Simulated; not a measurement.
Input:

```
CELL_PARAMETERS angstrom
      7.55245     0.00000     0.00000
      0.00000     4.31366     0.00000
      0.00000     0.00000     6.23787
ATOMIC_POSITIONS crystal
  Sn 0.91639 0.25000 0.20252
  Sn 0.58361 0.75000 0.70252
  Sn 0.08361 0.75000 0.79748
  Sn 0.41639 0.25000 0.29748
  Se 0.83205 0.25000 0.63007
  Se 0.66795 0.75000 0.13007
  Se 0.16795 0.75000 0.36993
  Se 0.33205 0.25000 0.86993
```

No spin polarisation.

Method: r2SCAN+rVV10, PAW, cutoff 500 eV, no spin-orbit coupling. k-mesh 3×8×7 (Γ-centred); smearing 0.05 eV (Fermi–Dirac).

**Question.** Predict the band gap and gap character.

**Answer.** The band gap is 0.12 eV and the gap character comes out as direct at T.

Load acts through the strain it causes; cell and atoms are relaxed under it. Stability under load was not tested beyond the relaxation. Under uniaxial stress, 5 GPa compression along x atoms moved by over 0.3 Å (layers or molecules slid or turned), so the response is not a plain elastic one. The cell was made from SnSe in the GeS type structure (space group Pnma, No. 62; layered, stacked along the Cartesian x axis) by this change: uniaxial stress, 5 GPa compression along x. Under uniaxial stress, 5 GPa compression along x the cell changed shape so far that it is another structure. The zero or small gap of SnSe under uniaxial stress, 5 GPa compression along x can change with the level of theory.
